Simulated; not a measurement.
AlAs (R3m), the program with PBE with spin-orbit coupling, rigid bands: Condition of this run: uniaxial stress along [111] of -3.6 GPa (compression positive) (the target of the relaxation). band gap 1.26 eV, N_c = 1.86e19 cm⁻³ and N_v = 8.90e18 cm⁻³ at 300 K, direction-averaged conductivity masses of 0.338 mₑ (electrons) and 0.444 mₑ (holes). Take k_BT = 0.02585 eV.

What built-in voltage has an abrupt junction with N_A = 1e17 and N_D = 1e17 cm⁻³, all dopants ionised?

V_bi = E_g/e − (k_BT/e) ln(N_c N_v/(N_A N_D)) = 1.26 − 0.02585 × 9.71 = 1.01 V. It follows the computed gap one for one.

What thermal injection velocity √(2k_BT/πm) do the direction-averaged masses give for a ballistic channel?

9.25e6 cm/s for electrons and 8.07e6 cm/s for holes, a ratio of √(m_h/m_e) = 1.15, for dilute carriers. In a real channel the direction matters: under this stress conduction along [111] differs from that across it, most strongly for holes, which conduct far better across it.

Find the intrinsic carrier density and the intrinsic Fermi level.

n_i = √(N_c N_v) exp(−E_g/2k_BT) = 1.29e19 × exp(−24.37) = 3.4e8 cm⁻³. The level lies (k_BT/2) ln(N_v/N_c) = -10 meV from mid-gap (positive towards the conduction band). Each 0.1 eV added to the gap lowers n_i by a factor of 6.9.

Rigid, parabolic bands with the computed gap; masses take one relaxation time for all states. Geometry: cell and atoms relaxed with PBEsol.
